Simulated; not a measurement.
Consider this model of liquid or glassy (it is in mid-quench) Hf18O39Ga2. The frame is taken from the quench, at a set temperature of 2392 K (mean kinetic temperature of the ramp that ends there 2502 K), run with the CHGNet potential and a short-range wall. O atoms were pushed apart under 1.9 Å during the dynamics, to hinder bonds among them. The volume is set by the preparation, not predicted. It is a model cell: composition and starting density were chosen by hand, and all elements were melted together. The stretch lasted under a few ps.

```yaml
crystal:
  lattice:
    - [9.12047, 0.00000, 0.00000]
    - [0.00000, 9.12047, 0.00000]
    - [0.00000, 0.00000, 9.12047]
  atoms:
    - { symbol: Hf, position: [0.82814, 0.78279, 0.72478] }
    - { symbol: Hf, position: [0.45497, 0.62115, 0.34060] }
    - { symbol: Hf, position: [0.74599, 0.10068, 0.93215] }
    - { symbol: Hf, position: [0.12635, 0.58265, 0.06900] }
    - { symbol: Hf, position: [0.46825, 0.86370, 0.96755] }
    - { symbol: Hf, position: [0.06749, 0.61587, 0.41611] }
    - { symbol: Hf, position: [0.98034, 0.42175, 0.78168] }
    - { symbol: Hf, position: [0.31707, 0.25891, 0.81422] }
    - { symbol: Hf, position: [0.48235, 0.96259, 0.55271] }
    - { symbol: Hf, position: [0.76100, 0.72002, 0.15081] }
    - { symbol: Hf, position: [0.79683, 0.40232, 0.25611] }
    - { symbol: Hf, position: [0.81471, 0.99764, 0.42024] }
    - { symbol: Hf, position: [0.10485, 0.23631, 0.46296] }
    - { symbol: Hf, position: [0.37930, 0.60986, 0.76597] }
    - { symbol: Hf, position: [0.10582, 0.98952, 0.70228] }
    - { symbol: Hf, position: [0.46784, 0.18086, 0.23515] }
    - { symbol: Hf, position: [0.68729, 0.38498, 0.58284] }
    - { symbol: Hf, position: [0.10022, 0.16375, 0.08927] }
    - { symbol: O, position: [0.41556, 0.97987, 0.14420] }
    - { symbol: O, position: [0.14459, 0.45510, 0.58899] }
    - { symbol: O, position: [0.57214, 0.09951, 0.40738] }
    - { symbol: O, position: [0.67443, 0.92370, 0.58127] }
    - { symbol: O, position: [0.41492, 0.27604, 0.00643] }
    - { symbol: O, position: [0.23542, 0.62173, 0.28577] }
    - { symbol: O, position: [0.79189, 0.24093, 0.48148] }
    - { symbol: O, position: [0.55444, 0.70282, 0.17272] }
    - { symbol: O, position: [0.78790, 0.56983, 0.73480] }
    - { symbol: O, position: [0.94556, 0.62103, 0.20903] }
    - { symbol: O, position: [0.99142, 0.58792, 0.90864] }
    - { symbol: O, position: [0.06366, 0.02553, 0.47266] }
    - { symbol: O, position: [0.72932, 0.52068, 0.08708] }
    - { symbol: O, position: [0.24651, 0.47414, 0.86568] }
    - { symbol: O, position: [0.74749, 0.29126, 0.79000] }
    - { symbol: O, position: [0.03221, 0.20727, 0.64450] }
    - { symbol: O, position: [0.20054, 0.05084, 0.89915] }
    - { symbol: O, position: [0.97665, 0.29496, 0.96467] }
    - { symbol: O, position: [0.47182, 0.38095, 0.69999] }
    - { symbol: O, position: [0.53594, 0.07616, 0.89807] }
    - { symbol: O, position: [0.25530, 0.16854, 0.26904] }
    - { symbol: O, position: [0.49409, 0.38184, 0.32138] }
    - { symbol: O, position: [0.33112, 0.15211, 0.58881] }
    - { symbol: O, position: [0.48536, 0.65284, 0.55860] }
    - { symbol: O, position: [0.71553, 0.87812, 0.92520] }
    - { symbol: O, position: [0.96913, 0.43601, 0.38331] }
    - { symbol: O, position: [0.91433, 0.19113, 0.25394] }
    - { symbol: O, position: [0.39868, 0.86211, 0.75938] }
    - { symbol: O, position: [0.56478, 0.60449, 0.87339] }
    - { symbol: O, position: [0.15985, 0.38088, 0.09536] }
    - { symbol: O, position: [0.86801, 0.00046, 0.74099] }
    - { symbol: O, position: [0.90567, 0.76836, 0.50046] }
    - { symbol: O, position: [0.08443, 0.90032, 0.12695] }
    - { symbol: O, position: [0.70188, 0.57931, 0.41245] }
    - { symbol: O, position: [0.77626, 0.89823, 0.24987] }
    - { symbol: O, position: [0.28352, 0.74382, 0.96269] }
    - { symbol: O, position: [0.37149, 0.85998, 0.37324] }
    - { symbol: O, position: [0.03611, 0.77514, 0.75064] }
    - { symbol: O, position: [0.65825, 0.22390, 0.09748] }
    - { symbol: Ga, position: [0.22544, 0.90332, 0.24316] }
    - { symbol: Ga, position: [0.60937, 0.38272, 0.93075] }
```

The numbers are results of PBE, scalar-relativistic without spin-orbit coupling (plane waves to 420 eV, PAW), not measurements. Sampling: the zone centre alone; Fermi-Dirac width 0.1 eV; no spin polarisation.

Task: What static pressure (without the ions' kinetic part) does the frame have on this sampling and cutoff?

Result: 1.47 GPa

Task: Which atoms bear the largest forces, and how large is the r.m.s. force component?

Result: O34 (6.60 eV/Å along [-0.09, 0.10, 0.99]), Hf9 (6.45 eV/Å along [-1.00, -0.06, -0.02]), Hf13 (5.67 eV/Å along [0.33, 0.52, -0.79]), Hf17 (5.31 eV/Å along [-0.65, 0.74, 0.19]), O27 (5.16 eV/Å along [0.21, -0.84, -0.50]), O31 (4.86 eV/Å along [-0.09, -0.94, -0.34]), Hf6 (4.57 eV/Å along [-0.60, 0.21, 0.78]), Ga58 (4.46 eV/Å along [0.90, 0.20, 0.39]). The r.m.s. component is 1.77 eV/Å.
